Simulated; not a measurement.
A (0001) superlattice of 6 layers of GaN and 6 of Al0.625Ga0.375N (both in the wurtzite type), in-plane lattice that of AlN; the cell holds Ga33N48Al15 (the alloy is one fixed pattern in a 16-atom cell, repeated, and so ordered). The layers are 15.9 Å (GaN) and 15.4 Å (Al0.625Ga0.375N) thick, and the averaged potential energy of an electron has a slope of -2.3 MV/cm × e in GaN.

Method: PBE (plane waves to 420 eV, PAW). Spin–orbit coupling is left out. Its k-point mesh 5×5×1, Fermi–Dirac width 0.01 eV.

Task: What slope does periodicity ask of Al0.625Ga0.375N, and what drop builds up across GaN?

Result: The potential must return over a period, so the slope in Al0.625Ga0.375N is −(-2.3) × 15.9 / 15.4 = +2.4 MV/cm × e if the steps at the two interfaces cancel; the supercell shows +2.4. The drop across GaN is 0.37 eV.
